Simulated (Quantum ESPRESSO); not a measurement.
# A series of runs on a sheet of ZrSe₂ (3 atoms in the cell)

```yaml
crystal:
  lattice:
    - [3.81260, 0.00000, 0.00000]
    - [-1.90630, 3.30181, 0.00000]
    - [0.00000, 0.00000, 17.09987]
  atoms:
    - { symbol: Zr, position: [0.99638, 0.99635, 0.50044] }
    - { symbol: Se, position: [0.33396, 0.67003, 0.59069] }
    - { symbol: Se, position: [0.66965, 0.33362, 0.40887] }
```

Base run A: PBE, PSlibrary PAW (PBE) pseudopotentials in Quantum ESPRESSO, self-consistent single point.

Its settings: ecutwfc = 55 Ry; ecutrho = 330 Ry; occupations = smearing; smearing = marzari-vanderbilt; degauss = 0.0073499 Ry; potentials = {Zr: Zr.pbe-spn-kjpaw_psl.1.0.0.UPF, Se: Se.pbe-n-kjpaw_psl.1.0.0.UPF}; K_POINTS = automatic 5 5 1 0 0 0; conv_thr = 1e-09 Ry; mixing_beta = 0.5.

The starting cell was generated: these elements placed on a structure prototype, without a prior relaxation; it need not be a known phase or ordering of this composition. Its atoms were displaced at random.

ΔF is the free energy per atom less that of run A. A dash stands where there is no value to compare (another energy zero or no entropy term, no result, no spin, no clean gap, or a mesh too coarse for one). 

Run A gave: largest force (eV/Å) 0.295; gap on the mesh (eV) 0.626; TS (meV/atom) 0.0.

Runs:
- B: degauss = 0.0018375 Ry
- C: degauss = 0.0147 Ry
- D: degauss = 0.036749 Ry

### Question
What does run D change against A?

### Answer
The free energy goes up by 7.1 meV/atom and the largest force goes from 0.295 to 0.328 eV/Å.

```csv
run,ΔF (meV/atom),largest force (eV/Å),gap on the mesh (eV),TS (meV/atom)
A,0.00,0.295,0.626,0.0
B,0.00,0.295,0.626,0.0
C,0.87,0.295,0.626,-0.9
D,7.1,0.328,–,-42.6
```

Left out of this page: 1 run of the series unsound by tests on forces, stress, charge or solver warnings.
